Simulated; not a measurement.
Hypothetical P6/mmm BN: pressure series

Take BN (space group P6/mmm, No. 191; a = 4.5379 Å, c = 2.6220 Å; a hypothetical phase, not in the database extracts checked; made of chains) as the base.

Cell and atoms are relaxed at each pressure.

Level of theory: DFT with PBE, PAW potentials and a 420 eV plane-wave cutoff, without spin-orbit coupling.

| variant | volume per atom | width of the top valence band | band gap | c/a ratio |
|---|---|---|---|---|
| base | 23.38 Å³ | 3.49 eV | 3.51 eV | 0.578 |
| pressure 0.3 GPa | 19.45 Å³ | 3.66 eV | 3.17 eV | 0.633 |
| pressure 0.7 GPa | 17.59 Å³ | 3.80 eV | 2.91 eV | 0.665 |
| pressure 1.5 GPa | 15.84 Å³ | 4.00 eV | 2.57 eV | 0.700 |
| pressure 3 GPa | 14.22 Å³ | 4.28 eV | 2.13 eV | 0.737 |
| pressure 5 GPa | 13.04 Å³ | 4.55 eV | 1.71 eV | 0.767 |
| pressure 7.5 GPa | 12.13 Å³ | 4.82 eV | 1.30 eV | 0.793 |
| pressure 10 GPa | 11.50 Å³ | 5.05 eV | 0.98 eV | 0.812 |

From pressure 0.7 GPa on, the c/a ratios lie over 15 % from the base's, so the cell there is far from its starting form. Load acts through the strain it causes; cell and atoms are relaxed under it. Stability against distortions was not tested. Competing high-pressure phases were not computed. The base started in P3_121 and relaxed to P6/mmm at this level. No dispersion term is included, though the crystal is made of layers, chains or molecules, so its spacings can come out too wide.
